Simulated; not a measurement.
A periodic cell of W (bcc) whose third vector is tilted, so that it holds one planar fault; atoms relaxed along the normal.

```xyz
16
Lattice="3.1838 0.0000 0.0000 0.0000 4.5025 0.0000 0.1327 0.1876 18.0101" Properties=species:S:1:pos:R:3 pbc="T T T"
W      0.0000     0.0000    16.8739
W      1.5919     2.2513    16.8739
W      0.0000     2.2513     1.1362
W      1.5919     0.0000     1.1362
W      0.0000     0.0000     3.3843
W      1.5919     2.2513     3.3843
W      0.0000     2.2513     5.6317
W      1.5919     0.0000     5.6317
W      0.0000     0.0000     7.8806
W      1.5919     2.2513     7.8806
W      0.0000     2.2513    10.1295
W      1.5919     0.0000    10.1295
W      0.0000     0.0000    12.3784
W      1.5919     2.2513    12.3784
W      0.0000     2.2513    14.6259
W      1.5919     0.0000    14.6259
```

k-points: Γ-centred 13×9×3 mesh; occupations: Fermi-Dirac, 0.10 eV; spin polarisation not allowed. Spin-orbit coupling is left out.

Q: By how much is the crystal slipped, and what fault energy does the program with PBE give against the unslipped cell?

A: On the {110} plane the upper crystal moved by 1/12 of 1/2<111>, a shift of (0.13, 0.19) Å; the fault energy is 185 mJ/m² at the held height of the stack.
